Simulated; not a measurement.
Al (fcc), Σ11 (113) [1-10] symmetric tilt. One Zn atom replaces one Al atom in a bicrystal of 28 atoms (one solute to 27 Å² of one boundary, a high coverage); atoms relaxed, cell held. Energies count from the site farthest from both boundaries, which lies only 3.8 Å away; negative means that the solute is drawn to the site. The cell is neutral. k-points: Γ-centred 4×11×2 mesh; occupations: Fermi-Dirac, 0.10 eV; spin polarisation not allowed. No spin-orbit coupling.

Sites tried, by distance from the nearest boundary plane (Å): 0.00, 0.00, 1.35, 1.35.

Q: Does Zn segregate by PBE, and with what energy at each site?

A: 0.00 Å: 0.00 eV; 0.00 Å: 0.00 eV; 1.35 Å: -0.07 eV; 1.35 Å: -0.07 eV. The most favoured site tried binds it by 0.07 eV.
